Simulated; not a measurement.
**What x(Sb) = 0.25, 10 atoms, Cm does to Bi2Te3**

Take Bi₂Te₃ in the Bi2Te3 type structure (space group R-3m, No. 166; a = 4.395 Å, c = 31.384 Å (hexagonal axes)) as the base.

The other end (x = 1) is Sb₂Te₃ (space group R-3m, No. 166): 32.80 Å³/atom, gap 0.27 eV.

Now apply this change: Sb replaces 25.0 % of the Bi, ordered in a cell of 10 atoms (starting symmetry Cm) and fully relaxed.

Calculations: r2SCAN+rVV10 (PAW; 500 eV plane waves; no spin-orbit coupling). k-mesh 8×8×5 (Γ-centred); smearing 0.05 eV (Fermi–Dirac), for the changed cell.

```tsv
quantity	base	changed	shift
density	7.60 g/cm³	7.29 g/cm³	-0.31 g/cm³
shortest interatomic distance	3.061 Å	2.958 Å	-0.103 Å
band gap	0.68 eV	0.56 eV	-0.114 eV
gap character (in this cell's own zone, which can be folded)	direct at Γ	direct at Γ	–
valence-band top at Γ (three highest levels, from the VBM)	0.00, -0.85, -0.85 eV	0.00, -0.63, -0.96 eV	–
mixing energy	–	+2 meV/atom	–
deviation of the volume from the linear (Vegard-type) interpolation	–	+0.1 %	–
bowing parameter b of this ordering, from Eg = [1−x] Eg[0] + x Eg[1] − b x [1−x]	–	0.1 eV	–
```

Cost of the whole job for the changed cell (relaxation, final SCF and bands): very roughly 40 core-minutes.

These are small ordered cells, not random alloys; other orderings at the same x differ. With Bi, Sb and Te present, leaving out spin-orbit coupling can change the band edges. No phonon test of stability was made. A zero or small gap of Sb2Te3 can be the functional's error rather than a property of the material. Labels are those of the standard path for the cell's own space group.
